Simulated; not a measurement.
Starting structure for Ru on the 1x1 (0001) surface of corundum (cut with top plane Al), one in a 1x1 cell, started at the site 'bridge O-O (span 2.6 Å)'.

Host crystal: corundum, with a band gap (PBE, scalar-relativistic without spin-orbit coupling).

```
CELL_PARAMETERS angstrom
      4.80875     0.00000     0.00000
     -2.40438     4.16450     0.00000
      0.00000     0.00000    27.50000
ATOMIC_POSITIONS crystal
  Al 0.66667 0.33333 0.37743
  O  0.65631 0.68187 0.38078
  O  0.31813 0.97443 0.38078
  O  0.02557 0.34369 0.38078
  Al 0.00000 0.00000 0.41229
  Al 0.33333 0.66667 0.42276
  O  0.31288 0.31024 0.45957
  O  0.99736 0.68712 0.45957
  O  0.68976 0.00264 0.45957
  Al 0.66667 0.33333 0.49258
  Al 0.00000 0.00000 0.50742
  O  0.97691 0.33070 0.54043
  O  0.66930 0.64621 0.54043
  O  0.35379 0.02309 0.54043
  Al 0.33333 0.66667 0.57724
  Al 0.66667 0.33333 0.58771
  O  0.64110 0.98964 0.61922
  O  0.34854 0.35890 0.61922
  O  0.01036 0.65146 0.61922
  Al 0.00000 0.00000 0.62257
  Ru 0.32573 0.82055 0.68511
```

Level of theory: PBE (plane waves to 420 eV, PAW).

Slab: 21 atoms, 6.7 Å thick at the start under the adsorbate (thin: gaps and levels are the slab's own); k 6x6x1, smearing 0.01 eV, dipole-corrected; 9 atoms held, the rest relaxed; no symmetry held; spin-polarised, no spin-orbit, no U, no dispersion correction. Held atoms (counted from 1): 1, 2, 3, 4, 5, 6, 7, 8, 9.

### Question
Which atoms move most when this structure relaxes, how far, and what energy is gained?

### Answer
the energy falls by 1.23 eV. The run ends with a moment of 2.4 μB a cell, a value that depends on the mesh. At the end it is bonded to 4 Al + 3 O. In PBE it is, or lies within 0.03 eV of, the lowest of the starts that converged. Moves over a fifth of the largest (Å, atoms counted from 1):

```json
[
 {"atom": "Ru21", "Δx": "0.35", "Δy": "-0.67", "Δz": "-0.12"},
 {"atom": "Al20", "Δx": "0.00", "Δy": "0.01", "Δz": "0.63"}
]
```

Path of the relaxation:

```
step  E − E_final (eV)  largest force component (eV/Å)
----  ----------------  ------------------------------
1                1.230                           2.874
2                0.597                           1.925
4                0.149                           0.564
5                0.059                           0.225
6                0.018                           0.168
7                0.010                           0.268
10               0.000                           0.049
11               0.000                           0.010
```
